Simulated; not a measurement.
Cell and atoms of amorphous B$_{50}$C$_{10}$H$_{20}$:

```xyz
80
Lattice="8.2616 0.0000 0.0000 0.0000 8.2616 0.0000 0.0000 0.0000 8.2616" Properties=species:S:1:pos:R:3 pbc="T T T"
B      6.2394     0.0733     3.9483
B      4.9736     2.8252     3.2797
B      8.0026     4.3243     5.3089
B      5.4183     2.7085     5.5862
B      1.8158     6.5200     3.0816
B      3.6505     4.3813     5.0940
B      3.1980     4.9629     0.0635
B      1.5438     2.6453     6.1682
B      6.5946     5.8309     6.6188
B      7.6516     7.3609     3.6518
B      3.7412     4.9865     6.7258
B      3.5588     3.3828     2.8469
B      8.2537     1.9688     8.0650
B      6.7404     4.3007     7.5319
B      7.1122     6.2574     1.4500
B      1.7155     2.3942     8.0007
B      6.3783     4.6821     2.3853
B      2.5841     5.4651     4.2152
B      2.9839     1.6828     5.2960
B      4.4377     5.5571     3.9958
B      4.4383     6.1391     0.4399
B      6.1784     0.0354     5.8101
B      1.9608     7.9378     7.6165
B      4.8613     7.3552     4.5942
B      1.1661     0.8481     0.2666
B      0.3201     6.6970     2.3157
B      7.5103     7.9111     1.9587
B      4.7452     4.6312     1.0610
B      3.3373     6.9920     3.7989
B      1.9821     6.8752     4.9952
B      0.7899     3.8841     7.7462
B      7.4719     5.7007     3.1520
B      5.1604     5.2081     5.6903
B      2.2271     5.1383     5.8515
B      6.1067     5.7048     0.1525
B      3.9654     3.5715     7.8391
B      4.9411     6.3169     7.0574
B      1.5938     0.0030     5.9566
B      5.6112     3.2818     0.0746
B      4.6290     7.7667     6.3448
B      3.1328     2.1437     7.0192
B      2.8236     0.9732     0.0990
B      6.2486     1.7870     3.4365
B      1.3798     4.6618     3.1416
B      0.1807     7.3686     5.1029
B      3.3370     8.0898     5.1353
B      5.1110     0.8631     7.3097
B      3.3203     0.4401     6.8160
B      2.1605     3.8646     0.6989
B      8.0744     0.9400     1.1572
C      6.5613     4.2684     5.9404
C      7.3563     7.2587     6.2661
C      1.3160     1.4406     5.2598
C      3.9788     2.8785     4.6241
C      8.2435     4.4146     3.7819
C      1.0220     4.1607     6.2045
C      2.1063     3.5625     2.2772
C      4.8927     2.4465     7.1038
C      6.4503     1.4535     5.0275
C      4.8300     4.5068     2.7344
H      2.0197     6.8047     7.9807
H      4.1621     2.3419     2.3223
H      8.0221     4.3989     0.0328
H      5.5899     0.4600     0.0641
H      6.9703     3.8505     1.7874
H      3.5043     0.9731     1.0777
H      5.5558     0.6658     3.0157
H      7.8884     3.4185     3.4604
H      7.6558     2.1984     0.9870
H      5.8417     2.5311     0.9685
H      7.5019     1.6514     5.2372
H      1.0578     0.9255     1.6075
H      2.9120     7.1921     2.5658
H      4.2496     7.0801     1.1518
H      0.8554     1.5075     4.2749
H      1.5499     2.6259     2.4640
H      7.7370     7.5573     7.2566
H      6.3783     7.3984     1.6482
H      7.4516     1.8496     7.2126
H      7.2659     1.9616     2.8359
```

Calculation: PBE-D3(BJ), scalar-relativistic without spin-orbit coupling (plane waves to 420 eV, PAW).

A CHGNet melt-quench gave the starting glass, which DFT then relaxed. The hot cell started wider than the set density and was brought back towards it in steps. It is the lowest in DFT energy of 2 quenches. It is a model cell: composition and starting density were chosen by hand, and all elements were melted together. The geometry includes D3(BJ) dispersion. A short ab initio anneal came between quench and relaxation. Its density started from a set value of 1.93 and ended at 2.00 g/cm³. Cooling (nominally 150 K/ps over its main leg) ran many orders faster than in experiment, which tends to leave more defects and strain. Values belong to this one cell and scatter from quench to quench. The volume was free in the relaxation, at fixed shape. Stress components on the final sampling reach 3.2 GPa. On a 2×2×2 Γ-centred mesh force components of up to 0.15 eV/Å stay, since the relaxation ran on one k-point at (1/4, 1/4, 1/4).

Bonds are counted up to B-B 2.08 Å, B-C 1.96 Å, B-H 1.42 Å, C-C 1.82 Å, C-H 1.32 Å, H-H 0.90 Å.

Q: Give the coordination numbers, mean bond lengths and angles.

A: 
```
Property                                                                              Value
----------------------  -------------------------------------------------------------------
Mean coordination of B  5.48 (2 with 3, 6 with 4, 16 with 5, 19 with 6, 6 with 7, 1 with 8)
Mean coordination of C                                            4.40 (6 with 4, 4 with 5)
Mean coordination of H                                           1.30 (14 with 1, 6 with 2)
Mean B-B bond                                         1.788 Å (spread 0.094 Å, 107 counted)
Mean B-C bond                                          1.648 Å (spread 0.075 Å, 39 counted)
Mean B-H bond                                          1.278 Å (spread 0.075 Å, 21 counted)
Mean C-H bond                                           1.099 Å (spread 0.007 Å, 5 counted)
Bond angle at B                                                    mean 99.3°, spread 29.4°
Bond angle at C                                                   mean 104.8°, spread 19.7°
```
